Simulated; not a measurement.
Starting geometry of a relaxation of a model of amorphous Si₂₄O₄₇H₂, as a machine-learned potential (CHGNet) left it. It is a model cell: composition and starting density were chosen by hand, and all elements were melted together. Formal charges leave 4 electrons over.

```xyz
73
Lattice="10.1871 0.0000 0.0000 0.0000 10.1871 0.0000 0.0000 0.0000 10.1871" Properties=species:S:1:pos:R:3 pbc="T T T"
Si     8.2208     3.7092     7.4733
Si     5.9695     2.5428     9.3785
Si     4.1314     7.3500     6.4905
Si     4.6136     2.1892     5.1153
Si     0.9335     3.6197     7.9324
Si     3.2049     3.3467    10.1386
Si     1.7120     8.8390     8.9264
Si     1.5692     4.8648     1.8756
Si     5.5947     5.1455     4.8653
Si     9.3758     9.5906     0.1795
Si     7.1935     7.5291     0.1172
Si     6.4625     0.0836     3.6417
Si     4.7869     8.4483     1.8572
Si     0.7986     6.5868     7.2624
Si     9.8497     1.7661     5.9538
Si     9.8934     3.1235     3.3530
Si     7.9855     1.6699     1.4821
Si     9.6352     7.0414     1.6841
Si     8.1104     6.7060     7.6327
Si     5.2952     0.1456     7.3138
Si     3.3216     6.6531     3.7087
Si     3.7909     0.5129    10.0126
Si     0.2283     5.9830     4.2617
Si     8.0096     9.5856     6.2722
O      9.7927     4.4942     4.2695
O      9.4333     0.2261     6.3578
O      5.1744     0.9462     9.0001
O      1.7946     5.7836     3.4324
O     10.0054     8.5960     1.3375
O      5.1308     3.6776     5.5046
O      0.5292     5.8929     1.1874
O      8.2087     6.6375     1.0369
O      5.6859     1.4140     4.1431
O      8.0704     8.0051     6.6469
O      0.0123     1.8681     4.3488
O      4.2512     9.6730     0.9438
O      1.9732     3.2117     9.1027
O      0.9567     3.4419     2.3403
O      4.7081     8.8734     6.9726
O      7.3465     0.4577     2.3401
O      2.7940    10.0930     8.8924
O      1.4566     5.0998     7.4356
O      4.7045     3.5576     9.5063
O      0.2312     9.5167     9.1165
O      9.1975     0.9726     0.6213
O      8.5437     2.7341     6.2066
O      5.4530     9.0638     3.2023
O      3.4992     7.5407     2.3407
O      0.4272     6.6833     5.6715
O      6.9185     0.1528     7.2564
O      4.5472     1.3373     6.5301
O      2.9202     4.5500     1.0408
O      9.6562     6.7016     8.2104
O      7.8855     5.2246     6.9536
O      9.5548     3.7412     8.4526
O      8.5703     2.8552     2.4400
O      3.2738     7.5929     5.0231
O      5.7850     7.5856     0.9181
O      7.4767     9.6783     4.7469
O      0.9179     2.4125     6.8097
O      9.5837     6.9813     3.3132
O      5.3561     6.3395     6.0238
O      3.3060     1.8443     0.6153
O      4.3508     5.4263     3.7371
O      2.1633     7.7586    10.0473
O      7.8764     9.0031    10.0375
O      7.0259     6.8224     8.8499
O      6.9350     3.0300     8.2102
O      3.1502     2.2659     4.4039
O      6.7805     2.2826     0.5565
O      1.7176     7.9220     7.5551
H      2.1975     8.0494     0.7891
H      2.6350     1.4370     4.3886
```

Method: PBE, scalar-relativistic without spin-orbit coupling (plane waves to 420 eV, PAW). Sampling: the zone centre alone; Fermi-Dirac width 0.02 eV; no spin polarisation. The cell may change its shape at fixed volume.

Neighbours within Si-Si 2.60 Å, Si-O 2.06 Å, Si-H 1.70 Å, O-O 1.58 Å, O-H 1.16 Å, H-H 0.90 Å count as bonded. Two cations that share two anions don't count as bonded, nor two that share one unless they lie closer than Si-Si 2.38 Å.

Task: What does the relaxation do?

Result: The energy falls by 25 meV/atom in 25 steps, and the largest force component goes from 2.79 to 0.012 eV/Å. The calculation finished and met its thresholds. Stress components of up to 0.2 GPa stay. Mean coordination at one set of cut-offs (metal atoms count anions alone where O, N, F or Cl are present): Si 3.92 to 3.92, O 2.04 to 2.04, H 1.00 to 1.00. A later run seeded with moments lost them.

Task: Which 12 atoms move most, and how (Å, apart from the cell's own change and a common shift)?

Result: 
```json
[
 {"atom": "Si9", "dx": "0.38", "dy": "0.12", "dz": "-0.28"},
 {"atom": "O33", "dx": "-0.34", "dy": "-0.24", "dz": "0.03"},
 {"atom": "O69", "dx": "-0.03", "dy": "0.23", "dz": "0.34"},
 {"atom": "O62", "dx": "0.23", "dy": "0.18", "dz": "-0.27"},
 {"atom": "H73", "dx": "-0.06", "dy": "0.23", "dz": "0.27"},
 {"atom": "O30", "dx": "0.30", "dy": "0.07", "dz": "-0.17"},
 {"atom": "O47", "dx": "0.17", "dy": "-0.23", "dz": "-0.18"},
 {"atom": "O58", "dx": "-0.09", "dy": "-0.12", "dz": "-0.23"},
 {"atom": "O51", "dx": "0.16", "dy": "0.16", "dz": "0.08"},
 {"atom": "Si3", "dx": "0.07", "dy": "-0.22", "dz": "-0.01"},
 {"atom": "O44", "dx": "-0.01", "dy": "0.08", "dz": "0.21"},
 {"atom": "O40", "dx": "-0.14", "dy": "0.14", "dz": "0.09"}
]
```
